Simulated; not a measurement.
Consider this model of amorphous Hf37O74 on monolayer 1H MoS2 (0001). Atoms 1 to 36 are the crystal's; the lateral cell is the crystal's, and c was held. No test for moments was run.

```xyz
147
Lattice="9.5540 0.0000 0.0000 0.0000 11.0320 0.0000 0.0000 0.0000 21.5368" Properties=species:S:1:pos:R:3 pbc="T T T"
Mo     0.1483     1.6872     1.8726
Mo     1.7390     4.4559     1.8526
Mo     0.1466     7.2091     1.8510
Mo     1.7255     9.9724     1.8530
Mo     3.3225     1.6913     1.8504
Mo     4.9328     4.4561     1.8191
Mo     3.3259     7.2017     1.8276
Mo     4.9214     9.9612     1.8789
Mo     6.5178     1.6899     1.8778
Mo     8.1155     4.4525     1.8601
Mo     6.5161     7.2106     1.8112
Mo     8.1014     9.9553     1.8831
S      1.7242     0.7731     0.2983
S      0.1486     3.5196     0.2891
S      1.7286     6.2939     0.2787
S      0.1346     9.0567     0.3007
S      4.9271     0.7767     0.3164
S      3.3240     3.5433     0.2890
S      4.9202     6.2964     0.2460
S      3.3308     9.0654     0.2955
S      8.1063     0.7649     0.3177
S      6.5465     3.5221     0.3060
S      8.1224     6.2874     0.2751
S      6.5094     9.0769     0.2894
S      1.7430     0.7806     3.4220
S      0.1527     3.5417     3.4212
S      1.7391     6.3089     3.4138
S      0.1677     9.0371     3.4408
S      4.9096     0.7874     3.4283
S      3.3489     3.5426     3.3813
S      4.9330     6.3055     3.3551
S      3.2835     9.0270     3.4177
S      8.1119     0.7774     3.4437
S      6.5055     3.5471     3.4084
S      8.0976     6.3034     3.4056
S      6.5087     9.0183     3.4066
Hf     0.5929     9.3859    17.9329
Hf     1.8808     0.8780    11.0557
Hf     6.4862     9.4378    18.1006
Hf     6.6405     4.7585    11.6222
Hf     8.0601     6.4312     9.0023
Hf     7.9268     0.5829     6.7919
Hf     4.8166     2.7341    15.2472
Hf     0.7893     5.6929    12.1240
Hf     7.8001     6.9812    13.8327
Hf     9.5526     3.3788     9.1975
Hf     5.1664     9.9055     7.3127
Hf     6.6284     3.0330    17.9406
Hf     8.3902     6.1048    17.4164
Hf     2.1753     0.8887     7.4891
Hf     8.9685     2.1590    12.8077
Hf     4.8796     6.2633     7.0186
Hf     1.9209     6.1844    17.2425
Hf     5.2998     6.5343    16.8609
Hf     3.4705     0.4982    18.2755
Hf     2.3731     8.3300     6.2266
Hf     6.5294    10.5124    14.5600
Hf     3.5181     9.3816    12.5324
Hf     4.7403     2.8971     6.2084
Hf     1.8130     6.3471     8.6777
Hf     0.1395     9.6942    13.1150
Hf     0.4898     2.9784    18.6110
Hf     4.1041     5.8244    13.4420
Hf     5.1007     1.8116    12.0565
Hf     8.7264     1.2552    16.1849
Hf     3.6091     3.8795     9.8614
Hf     6.1030     1.7912     8.9369
Hf     3.5979     3.8642    18.2812
Hf     1.4416     3.7382    14.9220
Hf     4.5577     7.2664    10.4133
Hf     3.4012     9.0902    15.6600
Hf     6.8677     9.6911    10.1950
Hf     0.6730     8.9892     9.7855
O      6.7061    10.2171     6.0466
O      5.6645     4.4594    16.7300
O      3.0542     1.9555     6.0363
O      9.2205     2.6486    14.7580
O      3.4526     7.3666    12.1983
O      0.1694     7.5220    13.1099
O      6.7997     2.1350    16.1014
O      4.4077     2.2084    17.2847
O      5.4367     8.6641     8.8540
O      5.1622    10.6834    18.9386
O      4.1020     6.8440    15.2198
O      0.1165     5.2546     8.1424
O      8.1068     2.2245     8.3778
O      8.2330     4.3309    18.3217
O      3.7407     0.2158    11.8482
O      4.4672     8.1295     6.2825
O      8.3453     9.5751    18.7730
O      4.7393     3.2782     8.1432
O      7.1185     2.8052    12.3673
O      6.9828    10.4925    16.4498
O      0.6926     3.7488    12.8423
O      2.7124     7.9293     9.6707
O      4.8198     4.8000     5.7446
O      7.0099    10.8974     8.4674
O      4.5112     0.6412     8.2151
O      1.5134    10.9007     9.2840
O      1.0690     8.2499     7.7352
O      6.7846     6.2500     7.4856
O      2.0981     9.3822    14.0642
O      6.1896     0.6461    10.7342
O      6.0850     6.3946    13.0216
O      0.3726     5.4590    16.0987
O      1.5726     4.7057    18.7070
O      8.2450     8.5162     9.0813
O      6.5318     6.4948    10.3301
O      5.3459     8.9673    11.3733
O      2.9282     2.4734    14.6549
O      6.7935     7.2149    18.1764
O      1.9443    10.3865    18.9427
O      0.8323     2.5170    16.7996
O      0.3738     0.5904     6.6621
O      0.8606     0.6292    12.7621
O      3.9506     5.7921     8.8100
O      3.0504    10.1240     6.7751
O      8.3642     5.4379    12.5955
O      5.4179     1.1761    13.9859
O      2.0233     8.1876    16.8100
O      0.2035     2.1398    10.7962
O      4.7969     9.4910    14.1315
O      6.4558     1.9211     6.4434
O      3.3696    10.8538    16.4638
O      2.4076     2.2380    19.0355
O      7.7015     8.9887    13.8301
O      4.9902     3.9422    13.5858
O      5.5741     3.1693    10.4406
O      2.1440     5.4435    13.6790
O      5.2845     3.5500    19.3362
O      0.2518     7.2009    18.2122
O      2.6108     6.4297     6.7354
O      4.4530     5.2476    11.2948
O      0.2043    10.5652    16.4119
O      7.3111     6.5536    15.7139
O      2.8639     4.4728    16.3631
O      1.9668     2.6412     8.6963
O      5.0248     8.5870    16.8915
O      3.2306     2.4914    11.2661
O      3.8258     6.0520    18.1672
O      1.8034     4.8726    10.3004
O      8.2518     0.4183    14.0231
O      8.1462     4.5457    10.1290
O      1.6318     9.6107    11.5379
O      8.3323     1.7763    18.2679
O      8.6601     9.7770    11.2562
O      0.3487     6.9588    10.2677
```

The numbers are results of PBE, scalar-relativistic without spin-orbit coupling (plane waves to 420 eV, PAW), not measurements.

The film was packed at random, melted and quenched by ab initio MD while the crystal's atoms were held, annealed with the faces free, and all was then relaxed with DFT. The hot cell started wider than the set density and was brought back towards it in steps. It is a model cell: composition and starting density were chosen by hand. No dispersion term was used.

Cut-offs for bonds: Mo-Mo 3.04 Å, Mo-S 2.67 Å, Mo-Hf 3.19 Å, Mo-O 2.42 Å, S-S 2.46 Å, S-Hf 2.83 Å, S-O 2.05 Å, Hf-Hf 3.34 Å, Hf-O 2.76 Å, O-O 1.58 Å. Two cations that share two anions don't count as bonded, nor two that share one unless they lie closer than Mo-Mo 2.95 Å, Mo-S 2.60 Å, Mo-Hf 3.10 Å, S-S 2.25 Å, S-Hf 2.75 Å, Hf-Hf 3.25 Å.

Which bonds join crystal and film, and how many per nm² of interface (two interfaces a cell)?

No bonds within the cut-offs: the film rests on the crystal without bonds.

Give the coordination and bond lengths of the film's atoms.


| Quantity | Value |
|---|---|
| Mean coordination of Hf by anions | 5.97 (2 with 4, 9 with 5, 15 with 6, 10 with 7, 1 with 8) |
| Mean coordination of O | 2.99 (12 with 2, 51 with 3, 11 with 4) |
| Mean Hf-O bond | 2.133 Å (spread 0.133 Å, 221 counted) |
| Bond angle at Hf | mean 102.7°, spread 28.7° |
| Bond angle at O | mean 114.1°, spread 17.9° |
